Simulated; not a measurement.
**HgSe under a change: uniaxial strain ε_zz = +1.50 %**

Consider HgSe in the zinc blende structure (space group F-43m, No. 216; a = 6.2600 Å). Axes: x, y, z lie along the cube axes.

One thing is altered: uniaxial strain ε_zz = +1.50 %, all other strain components held at zero, atoms relaxed at fixed cell.

Calculations: unnamed code, PBE, PAW, cutoff 420 eV, spin-orbit coupling left out. k-mesh 13×13×13 (Γ-centred); smearing 0.05 eV (Fermi–Dirac).

```json
[
 {"quantity": "volume per atom", "base": "30.66 Å³", "changed": "31.12 Å³", "shift": "+0.46 Å³"},
 {"quantity": "shortest interatomic distance", "base": "2.711 Å", "changed": "2.724 Å", "shift": "+0.0136 Å"},
 {"quantity": "energy relative to the base (free energy F)", "base": "0 meV/atom", "changed": "+1.1 meV/atom", "shift": "+1.1 meV/atom"},
 {"quantity": "pressure (mean of the normal stresses, compression positive)", "base": "0.0 GPa", "changed": "-0.6 GPa", "shift": "-0.6 GPa"},
 {"quantity": "band gap", "base": "zero", "changed": "zero", "shift": "–"},
 {"quantity": "stress (xx, yy, zz, yz, xz, xy; compression positive) (rough)", "base": "–", "changed": "(-0.5, -0.5, -0.8, 0.0, 0.0, 0.0) GPa", "shift": "–"}
]
```

Final structure:

```
CELL_PARAMETERS angstrom
      0.00000     3.12999     3.17694
      3.12999     0.00000     3.17694
      3.12999     3.12999     0.00000
ATOMIC_POSITIONS crystal
  Hg 0.00000 0.00000 0.00000
  Se 0.75000 0.75000 0.75000
```

Without a gap, meshes like the base's 13×13×13 leave anisotropic stresses uncertain by several tenths of a GPa, and small strain energies with them. With Hg present, leaving out spin-orbit coupling can change the band edges. Whether these cells are dynamically stable was not tested. The final runs are not spin-polarised. The zero or small gap of HgSe can change with the level of theory.
